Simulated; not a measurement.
Structure of molten Si24O48Ag2 (periodic cell): The frame is taken from the liquid, at a set temperature of 3500 K (mean kinetic temperature of the stretch 3543 K), run with the CHGNet potential and a short-range wall. O atoms were pushed apart under 1.9 Å during the dynamics, to hinder bonds among them. The volume is set by the preparation, not predicted. It is a model cell: composition and starting density were chosen by hand, and all elements were melted together. The stretch lasted under a few ps.

```yaml
crystal:
  lattice:
    - [10.39174, 0.00000, 0.00000]
    - [0.00000, 10.39174, 0.00000]
    - [0.00000, 0.00000, 10.39174]
  atoms:
    - { symbol: Si, position: [0.04989, 0.04322, 0.85406] }
    - { symbol: Si, position: [0.77589, 0.86648, 0.21238] }
    - { symbol: Si, position: [0.34461, 0.88365, 0.55550] }
    - { symbol: Si, position: [0.51716, 0.02041, 0.12052] }
    - { symbol: Si, position: [0.43716, 0.93112, 0.35024] }
    - { symbol: Si, position: [0.91202, 0.81350, 0.78646] }
    - { symbol: Si, position: [0.27588, 0.40590, 0.72486] }
    - { symbol: Si, position: [0.13253, 0.01005, 0.43704] }
    - { symbol: Si, position: [0.59915, 0.87582, 0.83123] }
    - { symbol: Si, position: [0.86516, 0.30311, 0.84833] }
    - { symbol: Si, position: [0.53865, 0.18916, 0.49063] }
    - { symbol: Si, position: [0.00240, 0.53627, 0.70586] }
    - { symbol: Si, position: [0.82569, 0.58001, 0.20461] }
    - { symbol: Si, position: [0.34608, 0.62009, 0.52866] }
    - { symbol: Si, position: [0.52062, 0.57149, 0.76966] }
    - { symbol: Si, position: [0.23721, 0.48815, 0.29445] }
    - { symbol: Si, position: [0.29220, 0.13851, 0.64174] }
    - { symbol: Si, position: [0.98654, 0.08991, 0.13119] }
    - { symbol: Si, position: [0.74048, 0.08857, 0.67363] }
    - { symbol: Si, position: [0.01835, 0.53304, 0.42191] }
    - { symbol: Si, position: [0.87767, 0.90475, 0.50246] }
    - { symbol: Si, position: [0.66627, 0.46854, 0.00538] }
    - { symbol: Si, position: [0.04401, 0.39635, 0.20742] }
    - { symbol: Si, position: [0.48718, 0.31451, 0.24716] }
    - { symbol: O, position: [0.40617, 0.24263, 0.57245] }
    - { symbol: O, position: [0.12138, 0.63087, 0.36879] }
    - { symbol: O, position: [0.36296, 0.98804, 0.65615] }
    - { symbol: O, position: [0.61800, 0.54640, 0.88846] }
    - { symbol: O, position: [0.88529, 0.44113, 0.17820] }
    - { symbol: O, position: [0.86172, 0.98278, 0.12401] }
    - { symbol: O, position: [0.76292, 0.91776, 0.38870] }
    - { symbol: O, position: [0.53853, 0.96675, 0.96024] }
    - { symbol: O, position: [0.07732, 0.04264, 0.28204] }
    - { symbol: O, position: [0.55110, 0.39103, 0.12966] }
    - { symbol: O, position: [0.01717, 0.89321, 0.84178] }
    - { symbol: O, position: [0.14337, 0.49439, 0.76284] }
    - { symbol: O, position: [0.83670, 0.82801, 0.63590] }
    - { symbol: O, position: [0.52441, 0.53619, 0.60987] }
    - { symbol: O, position: [0.09369, 0.09846, 0.70739] }
    - { symbol: O, position: [0.01138, 0.49358, 0.56405] }
    - { symbol: O, position: [0.93412, 0.38361, 0.73791] }
    - { symbol: O, position: [0.51003, 0.75854, 0.77075] }
    - { symbol: O, position: [0.25219, 0.74467, 0.60159] }
    - { symbol: O, position: [0.87787, 0.58308, 0.34661] }
    - { symbol: O, position: [0.34073, 0.62847, 0.37126] }
    - { symbol: O, position: [0.89700, 0.72267, 0.18158] }
    - { symbol: O, position: [0.45529, 0.81313, 0.46525] }
    - { symbol: O, position: [0.11962, 0.40817, 0.36692] }
    - { symbol: O, position: [0.03259, 0.87574, 0.44805] }
    - { symbol: O, position: [0.54050, 0.15275, 0.18283] }
    - { symbol: O, position: [0.00887, 0.23686, 0.20053] }
    - { symbol: O, position: [0.27709, 0.94241, 0.41339] }
    - { symbol: O, position: [0.64513, 0.88535, 0.16046] }
    - { symbol: O, position: [0.78555, 0.38977, 0.95575] }
    - { symbol: O, position: [0.87500, 0.05555, 0.61022] }
    - { symbol: O, position: [0.29803, 0.45359, 0.56422] }
    - { symbol: O, position: [0.18581, 0.12545, 0.54058] }
    - { symbol: O, position: [0.30203, 0.24460, 0.76407] }
    - { symbol: O, position: [0.74947, 0.24776, 0.73199] }
    - { symbol: O, position: [0.49761, 0.04527, 0.42935] }
    - { symbol: O, position: [0.35683, 0.38449, 0.27916] }
    - { symbol: O, position: [0.74308, 0.79315, 0.86358] }
    - { symbol: O, position: [0.67892, 0.17502, 0.52760] }
    - { symbol: O, position: [0.63900, 0.98323, 0.72237] }
    - { symbol: O, position: [0.99983, 0.69657, 0.74836] }
    - { symbol: O, position: [0.56571, 0.31073, 0.38410] }
    - { symbol: O, position: [0.39361, 0.49163, 0.80050] }
    - { symbol: O, position: [0.96384, 0.17176, 0.90538] }
    - { symbol: O, position: [0.08435, 0.03992, 0.03721] }
    - { symbol: O, position: [0.71782, 0.58412, 0.10483] }
    - { symbol: O, position: [0.38870, 0.96237, 0.19644] }
    - { symbol: O, position: [0.17266, 0.45917, 0.14513] }
    - { symbol: Ag, position: [0.09903, 0.66702, 0.08486] }
    - { symbol: Ag, position: [0.66356, 0.48327, 0.47708] }
```

Method: PBE, scalar-relativistic without spin-orbit coupling (plane waves to 420 eV, PAW). Sampling: the zone centre alone; Fermi-Dirac width 0.1 eV; no spin polarisation.

**Question.** What static pressure (without the ions' kinetic part) does the frame have on this sampling and cutoff?

**Answer.** -1.44 GPa

**Question.** Predict the force on each atom.

**Answer.** 
| atom | Fx | Fy | Fz |
|---|---|---|---|
| Si1 | 1.36 | 4.53 | 0.45 |
| Si2 | 8.64 | 1.17 | 2.34 |
| Si3 | -2.33 | -6.24 | -0.39 |
| Si4 | 1.86 | -5.30 | -3.68 |
| Si5 | -1.59 | -0.35 | -1.45 |
| Si6 | -9.92 | -2.87 | -3.56 |
| Si7 | 0.93 | 1.56 | -0.84 |
| Si8 | -2.84 | 1.27 | -5.00 |
| Si9 | 1.76 | -1.29 | 1.93 |
| Si10 | -1.55 | -3.52 | -2.11 |
| Si11 | -4.14 | 1.37 | -0.95 |
| Si12 | 1.58 | -1.24 | 4.39 |
| Si13 | 2.88 | 2.31 | 0.20 |
| Si14 | -1.00 | -2.34 | 0.42 |
| Si15 | -0.80 | 2.90 | -2.33 |
| Si16 | 3.91 | 4.43 | 1.99 |
| Si17 | 2.24 | 1.81 | 3.16 |
| Si18 | -0.76 | -0.36 | 6.65 |
| Si19 | -0.97 | 5.91 | -2.74 |
| Si20 | -1.04 | 2.54 | -2.57 |
| Si21 | 0.35 | 1.76 | 1.40 |
| Si22 | -1.48 | -0.68 | 5.65 |
| Si23 | -4.60 | -5.06 | -1.17 |
| Si24 | 2.99 | -0.97 | -1.72 |
| O25 | 2.35 | -3.39 | -1.75 |
| O26 | 0.28 | 0.00 | -1.43 |
| O27 | -0.26 | 3.50 | 2.73 |
| O28 | -1.38 | 0.80 | -2.31 |
| O29 | 4.07 | -2.25 | -0.79 |
| O30 | 0.19 | 0.85 | 1.58 |
| O31 | 2.11 | -1.58 | -1.26 |
| O32 | -0.41 | 0.36 | 0.42 |
| O33 | 0.72 | -0.45 | 2.45 |
| O34 | 2.22 | 1.82 | -3.12 |
| O35 | 2.56 | 3.04 | 2.71 |
| O36 | 1.92 | -0.94 | 0.79 |
| O37 | 1.03 | -0.79 | -0.17 |
| O38 | -0.37 | 2.52 | 1.63 |
| O39 | 0.56 | -2.35 | 6.51 |
| O40 | -1.16 | 0.28 | -1.77 |
| O41 | 0.51 | 3.61 | 1.12 |
| O42 | -0.12 | -1.76 | 0.50 |
| O43 | 3.34 | 0.54 | -1.21 |
| O44 | 0.61 | -1.49 | 6.82 |
| O45 | 0.50 | -2.86 | -0.76 |
| O46 | -2.22 | 3.03 | -0.74 |
| O47 | 1.16 | 0.64 | -0.49 |
| O48 | -3.03 | -2.87 | -0.72 |
| O49 | -1.32 | 2.08 | 2.55 |
| O50 | -0.44 | 3.26 | 0.77 |
| O51 | -0.15 | 2.23 | -1.76 |
| O52 | 0.24 | -0.90 | 0.90 |
| O53 | -7.52 | 1.56 | -1.22 |
| O54 | 1.64 | -2.25 | -0.70 |
| O55 | 0.88 | -2.24 | -2.01 |
| O56 | -0.67 | 2.38 | 1.16 |
| O57 | -2.21 | -1.12 | -8.15 |
| O58 | -1.90 | 2.28 | 0.35 |
| O59 | 0.99 | -2.73 | 3.35 |
| O60 | 0.53 | 1.65 | -0.23 |
| O61 | -1.80 | -0.10 | 0.27 |
| O62 | 2.15 | 1.59 | -0.63 |
| O63 | 3.02 | -2.33 | 3.53 |
| O64 | -0.43 | 0.50 | 0.22 |
| O65 | 0.33 | -6.18 | -0.54 |
| O66 | -0.95 | -0.91 | -1.03 |
| O67 | -1.95 | -1.07 | 1.10 |
| O68 | -3.69 | 2.98 | -0.25 |
| O69 | 4.16 | -2.05 | -6.23 |
| O70 | -3.97 | -0.63 | -2.35 |
| O71 | 1.34 | -1.20 | 1.10 |
| O72 | 0.18 | 0.57 | -0.35 |
| Ag73 | -0.28 | 0.83 | -0.09 |
| Ag74 | 1.20 | 0.18 | -0.57 |
(forces in eV/Å)
